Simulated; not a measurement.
Functionals compared on the (10-10) surface of MoP in its 1x1 cell (cut with top plane P, bottom plane Mo), outermost plane spacing 0.94 Å in the ideal cut, in the program (plane waves, PAW). The structure was relaxed with PBE; the other rows are single points on it, each with its references at the same level. Cutoff 420 eV. The surface energy is the mean of two unlike faces.

Set-up: 10 atoms, Mo5P5, 12.2 Å thick at the start; mesh 12x12x1; 0.1 eV smearing; dipole correction on; all atoms relaxed; start symmetry kept, larger cells not searched; no spin, no spin-orbit, no U. These notes are the PBE run's.

```tsv
functional	surface energy (J/m²)	work function of the top face (eV)	rough cost of the single point
PBE	2.11	5.28	–
LDA	2.49	5.50	roughly 80 core-seconds
PBEsol	2.39	5.34	around 90 core-seconds (rough)
RPBE	1.93	5.19	very roughly 90 core-seconds
```

The program is a code for electronic structure.
